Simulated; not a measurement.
Start from PbTiO$_{3}$ (space group P4mm, No. 99; a = 3.8604 Å, c = 4.2601 Å).

Level of theory: PBEsol, no spin-orbit coupling.

Before the change:

| Property | Result |
|---|---|
| Density | 7.93 g/cm³ |
| Band gap | 1.70 eV |

Modification: a hydrostatic pressure of 60 GPa.

Task: What happens to the density?

Result: The density goes up by 2.306 g/cm³ to 10.23 g/cm³.

Task: Estimate the effect on the band gap.

Result: The band gap drops by 0.645 eV (1.70 eV → 1.05 eV).

Task: How does this affect the hole mass?

Result: The hole mass amounts to 0.16 mₑ along k, 0.67 mₑ across (at X).

Spin-orbit coupling, missing from the scalar runs, can matter with Pb. Load acts through the strain it causes; cell and atoms are relaxed under it. Effective masses come from finite differences of ±0.01 Å⁻¹. Along k means along the line from Γ to the band edge. No phonon test of stability was made. No other phases were tried under pressure. All final runs are without spin polarisation.
